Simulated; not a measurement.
The reference is ZnF$_{2}$ in the rutile structure (space group P4_2/mnm, No. 136; a = 4.8011 Å, c = 3.1749 Å). Axes: x, y, z lie along a, b, c of the conventional cell.

Structures relaxed with PBE/PAW, no spin-orbit coupling.

Base:

Simulated powder pattern, Cu Kα1, λ = 1.54056 Å (kinematic, ideal powder, no thermal factors, no anomalous dispersion; the 10 strongest lines at most, above 2 %, up to 2θ = 90°):

```
2θ (°)  I/Imax (%)    hkl
------  ----------  -----
26.23          100  (110)
33.82           60  (101)
37.43           11  (200)
38.80           14  (111)
51.33           68  (211)
53.97           19  (220)
58.06          9.9  (002)
60.97           12  (310)
64.78           14  (112)
65.23           24  (301)
```

It is then changed as follows: compressive biaxial strain of 1.20 % in the plane normal to [001], as in epitaxy on a mismatched substrate; the out-of-plane cell vector and the atoms relax.

Q: Where do the lines fall after the change?

A: 
Simulated powder pattern, Cu Kα1, λ = 1.54056 Å (kinematic, ideal powder, no thermal factors, no anomalous dispersion; the 10 strongest lines at most, above 2 %, up to 2θ = 90°):

```
2θ (°)  I/Imax (%)    hkl
------  ----------  -----
26.55          100  (110)
33.68           63  (101)
37.90           11  (200)
38.79           15  (111)
51.59           70  (211)
54.68           19  (220)
57.34           11  (002)
61.80           12  (310)
64.27           15  (112)
65.78           24  (301)
```

The indices refer to the base's conventional cell; one index is shown for lines that coincide.

No phonon test of stability was made.
